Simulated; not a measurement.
ZnTe under a change: x(Cd) = 0.75, 8 atoms, Amm2

Take ZnTe in the zinc blende structure (space group F-43m, No. 216; a = 6.179 Å) as the base.

The other end (x = 1) is CdTe in the zinc blende structure (space group F-43m, No. 216): 36.23 Å³/atom, gap 0.59 eV.

The change: a fraction x = 0.75 of the Zn sites is given to Cd, ordered in a cell of 8 atoms (starting symmetry Amm2) and fully relaxed.

Level of theory: PBE, without spin-orbit coupling. k-mesh 7×5×5 (Γ-centred); smearing 0.05 eV (Fermi–Dirac), for the changed cell.

```tsv
quantity	base	changed	shift
density	5.43 g/cm³	5.50 g/cm³	+0.063 g/cm³
shortest interatomic distance	2.676 Å	2.707 Å	+0.031 Å
band gap	1.08 eV	0.59 eV	-0.49 eV
gap character (in this cell's own zone, which can be folded)	direct at Γ	direct at Γ	–
valence-band top at Γ (three highest levels, from the VBM)	0.00, 0.00, 0.00 eV	0.00, -0.04, -0.04 eV	–
mixing energy	–	+12 meV/atom	–
deviation of the volume from the linear (Vegard-type) interpolation	–	-0.2 %	–
bowing parameter b of this ordering, from Eg = [1−x] Eg[0] + x Eg[1] − b x [1−x]	–	0.6 eV	–
mean first-shell distances	–	Zn–Te 2.726 Å (end compound 2.676 Å), Cd–Te 2.852 Å (end compound 2.866 Å)	–
```

Final structure:

```
CELL_PARAMETERS angstrom
      4.59743     0.00000     0.00000
      0.00000     4.60524     6.51424
      0.00000    -4.60524     6.51424
ATOMIC_POSITIONS crystal
  Te 0.50000 0.12005 0.64025
  Te 0.00000 0.11537 0.11537
  Te 0.00000 0.62529 0.62529
  Te 0.50000 0.64025 0.12005
  Cd 0.00000 0.49762 0.00243
  Cd 0.50000 0.49884 0.49884
  Zn 0.50000 0.00016 0.00016
  Cd 0.00000 0.00243 0.49762
```

Each cell is one ordered arrangement of few atoms, which overstates ordering effects compared with a random alloy. With Te present, leaving out spin-orbit coupling can change the band edges. No phonon test of stability was made. Labels are those of the standard path for the cell's own space group.
